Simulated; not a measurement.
Bulk modulus of γ-TeO2 (a metastable form, P2₁2₁2₁, No. 19) at several levels of theory

No measured value is used here.

| level (code) | value (GPa) | cell (Å³/atom) |
|---|---|---|
| LDA | 29.8 | 13.96 |
| BLYP | 11.7 | 18.79 |
| PBEsol-D3(BJ) | 26.1 | 14.02 |
| rVV10 | 31.2 | 15.57 |
| r²SCAN-D4 | 31.8 | 15.36 |

BLYP: the cell is over a tenth larger than the published one: BLYP binds solids too weakly and has no dispersion term here, and the overlarge cell goes with a low modulus. LDA and PBEsol-D3(BJ): the fitted pressure derivative of the bulk modulus is anomalous (about -0.8 and -9.6, against 6 to 8 at the other levels). At these small cells the crystal doesn't stiffen normally under compression, so the two moduli hold only close to the relaxed volume and shouldn't be read as the usual stiffness of a denser cell. Each level is taken at its own relaxed cell. Cutoffs differ between the levels. The program's density-functional and Hartree–Fock values are scalar-relativistic unless marked +SOC, with PAW data made under PBE.

The program is a code for electronic structure.
